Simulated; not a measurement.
Ta under a change: Mn on a Ta site, symmetric start

Start from an 8-atom supercell of Ta in the bcc (W type) structure (space group Im-3m, No. 229; a = 3.320 Å) at its relaxed geometry.

Modification: one Ta atom is replaced by Mn, atoms relaxed at fixed cell.

Level of theory: PBE/PAW, without spin-orbit coupling. k-mesh 7×7×7 (Γ-centred); smearing 0.05 eV (Fermi–Dirac).

```json
[
 {"quantity": "pressure", "base": "-0.1 GPa", "changed": "-9.2 GPa", "shift": "-9.02 GPa"},
 {"quantity": "energy gained by relaxation", "base": "–", "changed": "0.00 eV", "shift": "–"},
 {"quantity": "largest displacement of a host atom from its site in the perfect cell", "base": "–", "changed": "0.00 Å", "shift": "–"},
 {"quantity": "mean distance from the defect site to its nearest host atoms", "base": "2.87 Å", "changed": "2.87 Å", "shift": "0.00 Å"}
]
```

The magnetic state is the one reached from the starting moments; the real material's order can differ, and small cells can't hold many antiferromagnetic ones. The cell is small, so the values are those of an ordered compound at a high defect concentration; dilute-limit values will differ. Every atom of this cell sits on an inversion centre, so the forces vanish by symmetry and no atom could move: the zero relaxation energy and displacements don't show how Ta relaxes around a dilute Mn atom, and the structure may be a saddle. Spin-polarised in the final run: Mn on a Ta site; the other runs are not. The defect cell is spin-polarised and ends with 0.7 μB, a fractional moment that hangs on the mesh and smearing.
